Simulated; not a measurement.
**Fluorite HfO2 (high-temperature phase): elastic constant C44 by level of theory**

No measured value is used here.

```json
[
 {"level (code)": "LDA+SOC", "value (GPa)": "75.0", "cell (Å³/atom)": "10.41"},
 {"level (code)": "PBE", "value (GPa)": "64.9", "cell (Å³/atom)": "11.04"},
 {"level (code)": "PBE+SOC", "value (GPa)": "64.6", "cell (Å³/atom)": "11.03"},
 {"level (code)": "PBE-D3(BJ)", "value (GPa)": "67.7", "cell (Å³/atom)": "10.88"},
 {"level (code)": "r²SCAN+SOC", "value (GPa)": "73.8", "cell (Å³/atom)": "10.77"},
 {"level (code)": "B3LYP (VWN-RPA form)", "value (GPa)": "73.7", "cell (Å³/atom)": "11.04"},
 {"level (code)": "r²SCAN0", "value (GPa)": "___", "cell (Å³/atom)": "10.65"},
 {"level (code)": "r²SCANh", "value (GPa)": "___", "cell (Å³/atom)": "10.73"},
 {"level (code)": "Hartree–Fock", "value (GPa)": "___", "cell (Å³/atom)": "11.00"}
]
```

Question: Fill in the missing entries.

Answer: 
- r²SCAN0, value (GPa): 83.6
- r²SCANh, value (GPa): 78.0
- Hartree–Fock, value (GPa): 94.8

Density-functional levels without +SOC have no spin–orbit coupling. LDA+SOC, PBE, PBE+SOC, PBE-D3(BJ), r²SCAN+SOC, B3LYP (VWN-RPA form), r²SCAN0, r²SCANh, Hartree–Fock: symmetry holds this phase in the static calculation, where it need not be a minimum. PBE-D3(BJ): the dispersion coefficients are held fixed in the derivatives. Each level is taken at its own relaxed cell. Cutoffs differ between the levels. The program's density-functional and Hartree–Fock values are scalar-relativistic unless marked +SOC, with PAW data made under PBE.
